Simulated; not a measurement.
BN (P6_3mc) under biaxial stress in the c plane (compression positive): hole mass along x by PBE, rigid bands (plane waves, PAW, scalar-relativistic). The unloaded cell, whose axes the loads refer to:

```cif
data_B2N2
_chemical_formula_sum 'B2 N2'
_space_group_name_H-M_alt 'P 1'
_space_group_IT_number 1
_cell_length_a 2.54101
_cell_length_b 2.54101
_cell_length_c 4.20329
_cell_angle_alpha 90.000
_cell_angle_beta 90.000
_cell_angle_gamma 120.000
loop_
_space_group_symop_operation_xyz
  'x, y, z'
loop_
_atom_site_label
_atom_site_type_symbol
_atom_site_fract_x
_atom_site_fract_y
_atom_site_fract_z
_atom_site_occupancy
B1 B 0.33333 0.66667 0.00027 1
B2 B 0.66667 0.33333 0.50027 1
N1 N 0.33333 0.66667 0.37473 1
N2 N 0.66667 0.33333 0.87473 1
```

```tsv
biaxial stress in the c plane (compression positive) (GPa)	volume per atom (Å³)	hole mass along x (mₑ)
0	5.88	?
9	5.79	0.813
18	5.71	0.807
27	5.63	0.793
```

Problem. Fit a straight line to ln(hole mass along x) against the load over the rows given, and predict the row at 0 GPa.

Solution. The means are x̄ = 18.000 GPa and ȳ = -0.2178; Σ(x − x̄)(y − ȳ) = -0.2242 and Σ(x − x̄)² = 162.0, so the slope is -0.138 % per GPa, and the rows given lie within 0.34 % of the line. At 0 GPa the line gives 0.825 mₑ; the calculation gives 0.833 mₑ, 1.0 % from it.

Masses are for dilute carriers at 300 K, harmonic means over directions unless an axis is named. Spin-orbit coupling is left out. Stresses and pressures are the targets of the relaxation. The structure type is held at every load. Geometry: cell and atoms relaxed with PBEsol.
